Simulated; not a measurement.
# ZrN: element substitutions

Consider ZrN in the rock salt structure (space group Fm-3m, No. 225).

```
ZrN
1.0
    0.00000     2.27642     2.27642
    2.27642     0.00000     2.27642
    2.27642     2.27642     0.00000
N Zr
1 1
Cartesian
  0.00000   0.00000   0.00000
  2.27642   2.27642   2.27642
```

Each row replaces one element on all its sites; cell and atoms are relaxed.

Levels (PAW, earlier PAW set): PBEsol (420 eV, no spin-orbit coupling); r2SCAN (500 eV, no spin-orbit coupling); PBEsol+SOC (420 eV, spin-orbit coupling included).

Pressures by level, all at the geometries relaxed with PBEsol:

```json
[
 {"case": "base", "PBEsol": "0.0 GPa", "r2SCAN": "6.1 GPa", "PBEsol+SOC": "0.0 GPa"},
 {"case": "Zr → V", "PBEsol": "0.0 GPa", "r2SCAN": "___", "PBEsol+SOC": "0.0 GPa"},
 {"case": "Zr → Nb", "PBEsol": "0.0 GPa", "r2SCAN": "___", "PBEsol+SOC": "0.0 GPa"}
]
```

Some entries are withheld; estimate them.


- Zr → V, r2SCAN: 7.2 GPa
- Zr → Nb, r2SCAN: 7.3 GPa

Single points use the geometry relaxed with PBEsol. Their cutoffs differ, which shifts pressures a little. Differences between runs with and without spin-orbit coupling are approximate. Stability against distortions was not tested. Seeded moments were not kept for Zr → V. The runs without spin-orbit coupling are not spin-polarised. An odd electron count without spin: ZrN.
